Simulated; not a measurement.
What uniaxial strain ε_zz = −2.40 % does to SrTiO3

The reference is SrTiO$_{3}$ in the cubic perovskite structure (space group Pm-3m, No. 221; a = 3.9364 Å). Axes: x, y, z lie along the cube axes.

The change: uniaxial strain ε_zz = −2.40 %, all other strain components held at zero; the atoms relax in the strained cell.

Method: PBE (PAW, without spin-orbit coupling). Γ-centred 8×8×8 mesh, Fermi–Dirac width 0.05 eV.

The space group becomes P4/mmm (No. 123) (base: Pm-3m (No. 221)) and the shortest interatomic distance drops by 0.047 Å (1.968 Å → 1.921 Å). The energy grows by 7.5 meV/atom and the pressure (mean of the normal stresses, compression positive) rises by 4.53 GPa, from 0.01 GPa to 4.54 GPa. The band gap hardly moves (1.84 eV against 1.85 eV) and the gap character comes out as indirect, A → Γ. The smallest direct gap falls by 0.01 eV (2.20 eV → 2.19 eV) and the stress (xx, yy, zz, yz, xz, xy; compression positive) comes out as (2.52, 2.52, 8.59, 0.00, 0.00, 0.00) GPa.

Final structure:

```yaml
crystal:
  lattice:
    - [3.93642, 0.00000, 0.00000]
    - [0.00000, 3.93642, 0.00000]
    - [0.00000, 0.00000, 3.84194]
  atoms:
    - { symbol: Sr, position: [0.00000, 0.00000, 0.00000] }
    - { symbol: Ti, position: [0.50000, 0.50000, 0.50000] }
    - { symbol: O, position: [0.50000, 0.00000, 0.50000] }
    - { symbol: O, position: [0.00000, 0.50000, 0.50000] }
    - { symbol: O, position: [0.50000, 0.50000, 0.00000] }
```

No phonon test of stability was made. All final runs are without spin polarisation. Many cubic perovskites are stable only at high temperature; tilts and polar distortions were not tested. k-point labels follow each cell's own Brillouin zone.
